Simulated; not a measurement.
Consider the following.

```
CELL_PARAMETERS angstrom
      3.57807     0.00000     0.00000
     -1.78903     3.03331     0.00000
      0.00000     0.00000     5.53982
ATOMIC_POSITIONS crystal
  Zr 0.00000 0.00000 0.00000
  S  0.33529 0.67059 0.26783
  S  0.66471 0.32941 0.73217
```

No spin polarisation.

Computed with PBEsol-D3(BJ), scalar-relativistic without spin-orbit coupling. k-mesh 11×11×6 (Γ-centred); smearing 0.05 eV (Fermi–Dirac).

### Question
Estimate the smallest direct gap.

### Answer
1.10 eV.

### Question
Predict the valence-band top at Γ (three highest levels, from the VBM).

### Answer
0.00, -0.24, -0.37 eV.

### Question
What is the computed hole mass?

### Answer
1.9 mₑ along x, 2.2 mₑ along y, 0.16 mₑ along z (at Γ).

The cells carry an imposed strain or load. Masses are band curvatures over ±0.01 Å⁻¹ around the edge. Stability against distortions was not tested. The cell was made from ZrS2 in the CdI2 type structure (space group P-3m1, No. 164; layered, stacked along the Cartesian z axis) by this change: uniaxial strain ε_yy = −2.11 %. The zero or small gap of ZrS2 can change with the level of theory.
